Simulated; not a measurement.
Starting geometry of a relaxation of a model of amorphous Si26O51 on polar orthorhombic HfO2 (001), as a machine-learned potential (CHGNet) left it. It is a model cell: composition and starting density were chosen by hand.

```yaml
crystal:
  lattice:
    - [10.58774, 0.00000, 0.00000]
    - [0.00000, 10.13816, 0.00000]
    - [0.00000, 0.00000, 24.94912]
  atoms:
    - { symbol: Hf, position: [0.26569, 0.35257, 0.06254] }
    - { symbol: Hf, position: [0.00855, 0.12118, 0.06395] }
    - { symbol: Hf, position: [0.26636, 0.85107, 0.05976] }
    - { symbol: Hf, position: [0.01013, 0.62225, 0.06376] }
    - { symbol: Hf, position: [0.77034, 0.34688, 0.06193] }
    - { symbol: Hf, position: [0.50552, 0.12276, 0.06084] }
    - { symbol: Hf, position: [0.76824, 0.85450, 0.06734] }
    - { symbol: Hf, position: [0.50386, 0.62116, 0.06382] }
    - { symbol: Hf, position: [0.47822, 0.36167, 0.16113] }
    - { symbol: Hf, position: [0.23021, 0.12694, 0.16512] }
    - { symbol: Hf, position: [0.47796, 0.86326, 0.16189] }
    - { symbol: Hf, position: [0.22923, 0.62837, 0.16509] }
    - { symbol: Hf, position: [0.97870, 0.36238, 0.16235] }
    - { symbol: Hf, position: [0.72733, 0.12909, 0.16508] }
    - { symbol: Hf, position: [0.97981, 0.86280, 0.16355] }
    - { symbol: Hf, position: [0.72980, 0.62651, 0.16584] }
    - { symbol: Hf, position: [0.26460, 0.36477, 0.26446] }
    - { symbol: Hf, position: [0.01705, 0.13151, 0.26587] }
    - { symbol: Hf, position: [0.26724, 0.86553, 0.26503] }
    - { symbol: Hf, position: [0.01363, 0.63112, 0.26614] }
    - { symbol: Hf, position: [0.76742, 0.36503, 0.26415] }
    - { symbol: Hf, position: [0.51502, 0.13228, 0.26513] }
    - { symbol: Hf, position: [0.76737, 0.86516, 0.26572] }
    - { symbol: Hf, position: [0.51484, 0.63067, 0.26429] }
    - { symbol: Hf, position: [0.48396, 0.37154, 0.36435] }
    - { symbol: Hf, position: [0.23265, 0.13091, 0.36948] }
    - { symbol: Hf, position: [0.48556, 0.86568, 0.36581] }
    - { symbol: Hf, position: [0.23461, 0.63321, 0.36583] }
    - { symbol: Hf, position: [0.98528, 0.36402, 0.36796] }
    - { symbol: Hf, position: [0.73628, 0.13265, 0.36488] }
    - { symbol: Hf, position: [0.98652, 0.86638, 0.36948] }
    - { symbol: Hf, position: [0.73566, 0.63028, 0.36732] }
    - { symbol: Hf, position: [0.26143, 0.37927, 0.46533] }
    - { symbol: Hf, position: [0.01752, 0.13507, 0.47618] }
    - { symbol: Hf, position: [0.28433, 0.87174, 0.46755] }
    - { symbol: Hf, position: [0.01410, 0.62465, 0.46936] }
    - { symbol: Hf, position: [0.75774, 0.35723, 0.46483] }
    - { symbol: Hf, position: [0.52054, 0.13761, 0.46468] }
    - { symbol: Hf, position: [0.77376, 0.87241, 0.46642] }
    - { symbol: Hf, position: [0.51792, 0.62553, 0.47078] }
    - { symbol: O, position: [0.12168, 0.24806, 0.01077] }
    - { symbol: O, position: [0.35473, 0.20069, 0.00770] }
    - { symbol: O, position: [0.12417, 0.74155, 0.00540] }
    - { symbol: O, position: [0.35647, 0.69592, 0.00760] }
    - { symbol: O, position: [0.62513, 0.23675, 0.00338] }
    - { symbol: O, position: [0.85844, 0.19250, 0.01021] }
    - { symbol: O, position: [0.62425, 0.74167, 0.01109] }
    - { symbol: O, position: [0.85781, 0.70088, 0.01814] }
    - { symbol: O, position: [0.42708, 0.44954, 0.04992] }
    - { symbol: O, position: [0.17542, 0.01258, 0.02458] }
    - { symbol: O, position: [0.42467, 0.95249, 0.04790] }
    - { symbol: O, position: [0.17723, 0.51247, 0.02758] }
    - { symbol: O, position: [0.92696, 0.45167, 0.05013] }
    - { symbol: O, position: [0.67799, 0.01171, 0.03262] }
    - { symbol: O, position: [0.93012, 0.94844, 0.05368] }
    - { symbol: O, position: [0.67568, 0.50985, 0.03392] }
    - { symbol: O, position: [0.12773, 0.26079, 0.11345] }
    - { symbol: O, position: [0.37647, 0.21935, 0.11206] }
    - { symbol: O, position: [0.12866, 0.76145, 0.11171] }
    - { symbol: O, position: [0.37515, 0.72142, 0.11188] }
    - { symbol: O, position: [0.62683, 0.26036, 0.11012] }
    - { symbol: O, position: [0.87718, 0.21826, 0.11329] }
    - { symbol: O, position: [0.62637, 0.76055, 0.11438] }
    - { symbol: O, position: [0.87937, 0.71909, 0.11683] }
    - { symbol: O, position: [0.30485, 0.45321, 0.14106] }
    - { symbol: O, position: [0.06331, 0.03248, 0.13942] }
    - { symbol: O, position: [0.30557, 0.95341, 0.14019] }
    - { symbol: O, position: [0.06362, 0.53134, 0.13849] }
    - { symbol: O, position: [0.80466, 0.44999, 0.14191] }
    - { symbol: O, position: [0.56233, 0.03173, 0.13749] }
    - { symbol: O, position: [0.80466, 0.95157, 0.14425] }
    - { symbol: O, position: [0.56055, 0.53264, 0.13934] }
    - { symbol: O, position: [0.11403, 0.26728, 0.21582] }
    - { symbol: O, position: [0.36520, 0.22721, 0.21574] }
    - { symbol: O, position: [0.11384, 0.76680, 0.21589] }
    - { symbol: O, position: [0.36454, 0.72779, 0.21486] }
    - { symbol: O, position: [0.61343, 0.26601, 0.21318] }
    - { symbol: O, position: [0.86542, 0.22678, 0.21581] }
    - { symbol: O, position: [0.61409, 0.76814, 0.21648] }
    - { symbol: O, position: [0.86406, 0.72732, 0.21753] }
    - { symbol: O, position: [0.43307, 0.46106, 0.23842] }
    - { symbol: O, position: [0.18276, 0.03454, 0.24041] }
    - { symbol: O, position: [0.43257, 0.96245, 0.23853] }
    - { symbol: O, position: [0.18243, 0.53543, 0.24036] }
    - { symbol: O, position: [0.93367, 0.46286, 0.23836] }
    - { symbol: O, position: [0.68279, 0.03582, 0.24088] }
    - { symbol: O, position: [0.93421, 0.96209, 0.24024] }
    - { symbol: O, position: [0.68298, 0.53396, 0.23996] }
    - { symbol: O, position: [0.13413, 0.26684, 0.31856] }
    - { symbol: O, position: [0.38204, 0.22801, 0.32021] }
    - { symbol: O, position: [0.13348, 0.76930, 0.32002] }
    - { symbol: O, position: [0.38408, 0.73039, 0.31719] }
    - { symbol: O, position: [0.63449, 0.26772, 0.31477] }
    - { symbol: O, position: [0.88502, 0.22986, 0.31841] }
    - { symbol: O, position: [0.63520, 0.76950, 0.32003] }
    - { symbol: O, position: [0.88514, 0.73120, 0.31942] }
    - { symbol: O, position: [0.31523, 0.46591, 0.33777] }
    - { symbol: O, position: [0.06970, 0.03387, 0.34268] }
    - { symbol: O, position: [0.31629, 0.96286, 0.33991] }
    - { symbol: O, position: [0.06453, 0.53380, 0.34035] }
    - { symbol: O, position: [0.81702, 0.46294, 0.33998] }
    - { symbol: O, position: [0.56879, 0.03476, 0.34024] }
    - { symbol: O, position: [0.81973, 0.96196, 0.34214] }
    - { symbol: O, position: [0.56807, 0.53577, 0.33814] }
    - { symbol: O, position: [0.11578, 0.26633, 0.42022] }
    - { symbol: O, position: [0.36781, 0.23462, 0.42644] }
    - { symbol: O, position: [0.12389, 0.77520, 0.42800] }
    - { symbol: O, position: [0.36818, 0.72978, 0.42092] }
    - { symbol: O, position: [0.62362, 0.27268, 0.41483] }
    - { symbol: O, position: [0.86841, 0.22736, 0.42165] }
    - { symbol: O, position: [0.62086, 0.77171, 0.42605] }
    - { symbol: O, position: [0.87019, 0.72588, 0.42196] }
    - { symbol: O, position: [0.43028, 0.47332, 0.43310] }
    - { symbol: O, position: [0.18397, 0.03792, 0.44858] }
    - { symbol: O, position: [0.42834, 0.97652, 0.43338] }
    - { symbol: O, position: [0.17256, 0.53209, 0.43499] }
    - { symbol: O, position: [0.92225, 0.46324, 0.44301] }
    - { symbol: O, position: [0.68211, 0.04008, 0.44109] }
    - { symbol: O, position: [0.93126, 0.97485, 0.44120] }
    - { symbol: O, position: [0.67981, 0.53066, 0.43842] }
    - { symbol: Si, position: [0.72799, 0.12206, 0.98837] }
    - { symbol: Si, position: [0.50507, 0.76587, 0.83883] }
    - { symbol: Si, position: [0.83579, 0.17126, 0.70604] }
    - { symbol: Si, position: [0.53934, 0.91149, 0.55281] }
    - { symbol: Si, position: [0.72940, 0.62976, 0.99678] }
    - { symbol: Si, position: [0.63508, 0.38517, 0.75199] }
    - { symbol: Si, position: [0.33356, 0.48709, 0.59010] }
    - { symbol: Si, position: [0.84936, 0.89800, 0.76921] }
    - { symbol: Si, position: [0.06459, 0.27904, 0.77911] }
    - { symbol: Si, position: [0.09994, 0.07074, 0.87806] }
    - { symbol: Si, position: [0.45926, 0.88126, 0.67074] }
    - { symbol: Si, position: [0.13692, 0.83344, 0.80586] }
    - { symbol: Si, position: [0.34416, 0.32027, 0.79010] }
    - { symbol: Si, position: [0.62936, 0.68519, 0.73441] }
    - { symbol: Si, position: [0.22777, 0.77596, 0.61037] }
    - { symbol: Si, position: [0.84989, 0.46762, 0.82220] }
    - { symbol: Si, position: [0.83450, 0.97898, 0.89176] }
    - { symbol: Si, position: [0.04230, 0.86715, 0.55762] }
    - { symbol: Si, position: [0.22057, 0.13863, 0.98673] }
    - { symbol: Si, position: [0.76815, 0.70186, 0.88955] }
    - { symbol: Si, position: [0.22487, 0.62831, 0.98517] }
    - { symbol: Si, position: [0.27503, 0.58946, 0.86097] }
    - { symbol: Si, position: [0.09254, 0.39513, 0.56900] }
    - { symbol: Si, position: [0.84162, 0.28275, 0.59331] }
    - { symbol: Si, position: [0.59284, 0.41877, 0.56670] }
    - { symbol: Si, position: [0.37747, 0.99884, 0.77860] }
    - { symbol: O, position: [0.96873, 0.23213, 0.73133] }
    - { symbol: O, position: [0.07404, 0.80493, 0.61850] }
    - { symbol: O, position: [0.17881, 0.67942, 0.82162] }
    - { symbol: O, position: [0.08834, 0.16937, 0.82595] }
    - { symbol: O, position: [0.21561, 0.39542, 0.60901] }
    - { symbol: O, position: [0.39943, 0.68167, 0.87056] }
    - { symbol: O, position: [0.97302, 0.35958, 0.60650] }
    - { symbol: O, position: [0.53596, 0.74782, 0.68919] }
    - { symbol: O, position: [0.66044, 0.52772, 0.72106] }
    - { symbol: O, position: [0.53983, 0.67646, 0.78707] }
    - { symbol: O, position: [0.36322, 0.15520, 0.79867] }
    - { symbol: O, position: [0.20444, 0.82987, 0.54382] }
    - { symbol: O, position: [0.99615, 0.84071, 0.77597] }
    - { symbol: O, position: [0.31482, 0.44131, 0.83582] }
    - { symbol: O, position: [0.72022, 0.38185, 0.60073] }
    - { symbol: O, position: [0.29701, 0.63485, 0.61194] }
    - { symbol: O, position: [0.13022, 0.28620, 0.52141] }
    - { symbol: O, position: [0.53673, 0.92488, 0.61790] }
    - { symbol: O, position: [0.96017, 0.06566, 0.90472] }
    - { symbol: O, position: [0.33760, 0.49392, 0.52457] }
    - { symbol: O, position: [0.46046, 0.91614, 0.82361] }
    - { symbol: O, position: [0.94575, 0.77833, 0.52121] }
    - { symbol: O, position: [0.13149, 0.91877, 0.86143] }
    - { symbol: O, position: [0.71450, 0.40265, 0.81040] }
    - { symbol: O, position: [0.46985, 0.42262, 0.60772] }
    - { symbol: O, position: [0.71090, 0.26006, 0.72491] }
    - { symbol: O, position: [0.83377, 0.16909, 0.64034] }
    - { symbol: O, position: [0.68595, 0.88328, 0.53570] }
    - { symbol: O, position: [0.20517, 0.11855, 0.92190] }
    - { symbol: O, position: [0.59287, 0.31026, 0.51610] }
    - { symbol: O, position: [0.06802, 0.53433, 0.53765] }
    - { symbol: O, position: [0.44963, 0.80055, 0.52016] }
    - { symbol: O, position: [0.75576, 0.77643, 0.74819] }
    - { symbol: O, position: [0.45174, 0.98830, 0.72046] }
    - { symbol: O, position: [0.20520, 0.32498, 0.75757] }
    - { symbol: O, position: [0.02576, 0.02158, 0.54536] }
    - { symbol: O, position: [0.98524, 0.40685, 0.80740] }
    - { symbol: O, position: [0.48292, 0.36051, 0.76241] }
    - { symbol: O, position: [0.83253, 0.01741, 0.72569] }
    - { symbol: O, position: [0.80580, 0.96628, 0.82683] }
    - { symbol: O, position: [0.31158, 0.86492, 0.65043] }
    - { symbol: O, position: [0.63442, 0.76928, 0.87390] }
    - { symbol: O, position: [0.72797, 0.05608, 0.92811] }
    - { symbol: O, position: [0.48645, 0.05630, 0.53378] }
    - { symbol: O, position: [0.59988, 0.56345, 0.53843] }
    - { symbol: O, position: [0.85506, 0.82406, 0.91053] }
    - { symbol: O, position: [0.84420, 0.61869, 0.84166] }
    - { symbol: O, position: [0.21832, 0.57650, 0.92257] }
    - { symbol: O, position: [0.24376, 0.91524, 0.77064] }
    - { symbol: O, position: [0.74511, 0.58743, 0.93439] }
    - { symbol: O, position: [0.85167, 0.24131, 0.52863] }
```

All values below come from PBE, scalar-relativistic without spin-orbit coupling (plane waves to 420 eV, PAW). Sampling: the zone centre alone; Fermi-Dirac width 0.05 eV; no spin polarisation. The cell may change along c alone.

Neighbours within Hf-Hf 3.34 Å, Hf-O 2.54 Å, Hf-Si 2.89 Å, O-O 1.58 Å, O-Si 1.96 Å, Si-Si 2.60 Å count as bonded. Two cations that share two anions don't count as bonded, nor two that share one unless they lie closer than Hf-Hf 3.25 Å, Hf-Si 2.81 Å, Si-Si 2.38 Å.

Problem. What does the relaxation do?

Solution. The energy falls by 11 meV/atom in 17 steps, and the largest force component goes from 1.74 to 0.005 eV/Å. The calculation finished and met its thresholds. The volume changes by -0.9 %, to 2652.6 Å³ (the energy change holds a step of up to some meV/atom where a fresh plane-wave basis is taken at the new cell). Stress components of up to 1.7 GPa stay. Mean coordination at one set of cut-offs (metal atoms count anions alone where O, N, F or Cl are present; crystal and film together): Hf 6.83 to 6.83, O 2.87 to 2.87, Si 3.96 to 3.96. A later run seeded with moments lost them.

Problem. Which 12 atoms move most, and how (Å, apart from the cell's own change and a common shift)?

Solution. 
| atom | dx | dy | dz |
|---|---|---|---|
| Si136 | 0.07 | -0.40 | 0.61 |
| O147 | 0.09 | -0.13 | -0.10 |
| Si140 | 0.03 | -0.10 | -0.15 |
| O183 | -0.04 | -0.01 | -0.17 |
| O193 | -0.03 | -0.14 | -0.08 |
| O196 | -0.13 | -0.01 | -0.07 |
| O177 | -0.01 | 0.10 | 0.11 |
| O151 | -0.01 | 0.08 | 0.12 |
| O170 | -0.01 | -0.11 | 0.08 |
| Si126 | 0.09 | -0.03 | 0.10 |
| O159 | 0.06 | -0.02 | -0.12 |
| Si137 | 0.06 | -0.11 | -0.03 |
